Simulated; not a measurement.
Start from AgI in the wurtzite structure (space group P6_3mc, No. 186; a = 4.685 Å, c = 7.662 Å). Axes: x lies along a and z along c of the hexagonal cell.

Level of theory: PBE (PAW, no SOC).

Before the change:

| Property | Value |
|---|---|
| Valence-band top at Γ | 0.00, 0.00, -0.06 eV |
| Band gap | 1.37 eV |
| Shortest interatomic distance | 2.870 Å |

One thing is altered: a free-standing slab of 1 layer (4 atoms, 4 a layer) is cut normal to the y axis, with 15 Å of vacuum and the in-plane cell held at bulk.

Estimate the effect on the valence-band top at Γ, gap character, band gap and shortest interatomic distance.

The valence-band top at Γ (three highest levels, from the VBM) goes from 0.00, 0.00, -0.06 eV to 0.00, -0.51, -1.30 eV; the gap character is direct at Γ; the band gap rises by 0.65 eV (1.37 eV → 2.02 eV); the shortest interatomic distance drops by 0.103 Å to 2.767 Å.

Spin-orbit coupling, missing from the scalar runs, can matter with I. Stability against distortions was not tested. k-point labels follow each cell's own Brillouin zone.
